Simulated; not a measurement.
# A computed series for Ca: response to strain

Start from Ca in the fcc (Cu type) structure (space group Fm-3m, No. 225; a = 5.5265 Å; relaxed with 0.1 eV smearing). Axes: x, y, z lie along the cube axes.

Strains are applied to the cell and any free atomic positions relax; under biaxial strain the out-of-plane vector relaxes too.

Computed with DFT with PBE, PAW potentials and a 420 eV plane-wave cutoff, no spin-orbit coupling.

Notes on the quantities. energy relative to the base: free energy F.

| biaxial strain, plane normal [111], relaxed out of plane (%) | energy relative to the base (meV/atom) |
|---|---|
| 0 | 0.0 |
| 0.42 | 0.2 |
| 0.83 | 0.7 |
| 1.25 | 1.7 |
| 1.67 | ? |
| 2.08 | 4.6 |
| 2.5 | 6.5 |

Q: Fit ΔE = Aε² + Bε³ (ε in %) to the rows shown and predict the withheld row.

A: Least squares on the printed values gives A = 1.13 and B = -0.034 meV/atom (largest residual 0.1 meV/atom); this predicts 3.0 meV/atom, and the run gives 3.0 meV/atom, in agreement.

Whether these cells are dynamically stable was not tested.
